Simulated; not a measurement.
F on the 1x1 (001) surface of TiAl3 (cut with top plane 2 Al), one in a 2x2 cell, energies for each (59.2 Å²). Energies are against ½ F2(g), without zero-point or thermal terms; each row is named by its start.

Calculation: PBE (plane waves to 420 eV, PAW).

Slab: 41 atoms, 8.4 Å thick at the start under the adsorbate (thin: gaps and levels are the slab's own); k 4x4x1, smearing 0.1 eV, dipole-corrected; 16 atoms held, the rest relaxed; each run with such symmetry as its start has; no spin, no spin-orbit, no U, no dispersion correction.

A negative adsorption energy means that the adsorbate is more stable on the surface than in its reference. Heights count from the host atoms within 0.3 Å of the top one.

```json
[
 {"starting site": "top Al (held over the atom by symmetry)", "E_ads (eV)": "-4.12", "height (Å)": "1.84", "nearest host atom (Å)": "Al 1.70", "bonded to": "Al", "Δ work function (eV)": "0.71", "lateral drift (Å)": "0.0"},
 {"starting site": "hollow Al-Al-Al-Al over Ti at depth 2.0 Å (held over the hollow by symmetry)", "E_ads (eV)": "-3.13", "height (Å)": "1.43", "nearest host atom (Å)": "Al 2.39", "bonded to": "4 Al, by long bonds", "Δ work function (eV)": "0.31", "lateral drift (Å)": "0.0"},
 {"starting site": "hollow Al-Al-Al-Al over Al at depth 2.1 Å (held over the hollow by symmetry)", "E_ads (eV)": "-3.30", "height (Å)": "1.13", "nearest host atom (Å)": "Al 2.32", "bonded to": "4 Al, by long bonds", "Δ work function (eV)": "-0.13", "lateral drift (Å)": "0.0"},
 {"starting site": "bridge Al-Al (span 2.7 Å; kept equally far from both Al by symmetry)", "E_ads (eV)": "-4.19", "height (Å)": "1.38", "nearest host atom (Å)": "Al 1.90", "bonded to": "2 Al", "Δ work function (eV)": "0.12", "lateral drift (Å)": "0.0"}
]
```
